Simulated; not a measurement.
Start from GaN in the zinc blende structure (space group F-43m, No. 216; a = 4.498 Å).

The other end (x = 1) is AlN in the zinc blende structure (space group F-43m, No. 216): 10.43 Å³/atom, gap 3.94 eV; this end may not be an ambient phase.

Level of theory: r2SCAN (PAW; 500 eV plane waves; no SOC).

Before the change:

```
Property                             Value
---------------------  -------------------
Gap character                  direct at Γ
Valence-band top at Γ  0.00, 0.00, 0.00 eV
Band gap                           2.17 eV
```

Perturbation: Al replaces 25.0 % of the Ga, ordered in a cell of 8 atoms (starting symmetry Pmm2) and fully relaxed.

Tabulated Pauling electronegativity and covalent radius: Ga 1.81, 1.22 Å; Al 1.61, 1.21 Å.

Starting cell:

```
CELL_PARAMETERS angstrom
      0.00000    -2.23328    -2.23328
     -4.46656     0.00000     0.00000
      0.00000     4.46656    -4.46656
ATOMIC_POSITIONS crystal
  N  0.50000 0.25000 0.00000
  N  0.00000 0.75000 0.75000
  N  0.50000 0.25000 0.50000
  N  0.00000 0.75000 0.25000
  Al 0.00000 0.00000 0.00000
  Ga 0.50000 0.50000 0.75000
  Ga 0.00000 0.00000 0.50000
  Ga 0.50000 0.50000 0.25000
```

Q: Estimate the effect on the gap character.

A: The gap character (in this cell's own zone, which can be folded) is still direct at Γ.

Q: What happens to the valence-band top at Γ?

A: The valence-band top at Γ (three highest levels, from the VBM) becomes 0.00, -0.04, -0.11 eV (base: 0.00, 0.00, 0.00 eV).

Q: What happens to the deviation of the volume from the linear?

A: The deviation of the volume from the linear (Vegard-type) interpolation comes out as -0.1 %.

Q: Predict the new band gap.

A: The band gap grows by 0.55 eV (2.17 eV → 2.72 eV).

These are small ordered cells, not random alloys; other orderings at the same x differ. No phonon test of stability was made. This is not the structure that GaN has at room temperature and ambient pressure. This is not the structure that AlN has at room temperature and ambient pressure. k-point labels follow each cell's own Brillouin zone.
